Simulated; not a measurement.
Consider a (110) superlattice of 4 layers of Si and 16 of Ge (both in the diamond structure), in-plane lattice that of Ge; the cell holds Si8Ge32; the substrate's cell, relaxed on its own mesh, departs from cubic by 0.3 %.

Calculation: PBE (plane waves to 420 eV, PAW). No spin–orbit coupling; PBE gaps are too small against experiment. Its k-point mesh 8×6×1, Fermi–Dirac width 0.01 eV.

Problem. Predict its period and gap.

Solution. The period is 40.18 Å, the in-plane lattice vector comes out as 4.078 Å and the strain of bulk Si held on this lattice, in plane and along the normal comes out as +5.42 and +5.13 %, then -1.89 %. The PBE gap of the superlattice over the mesh and listed points off it comes out as under 0.05 eV, a closing that PBE's small gaps can cause.
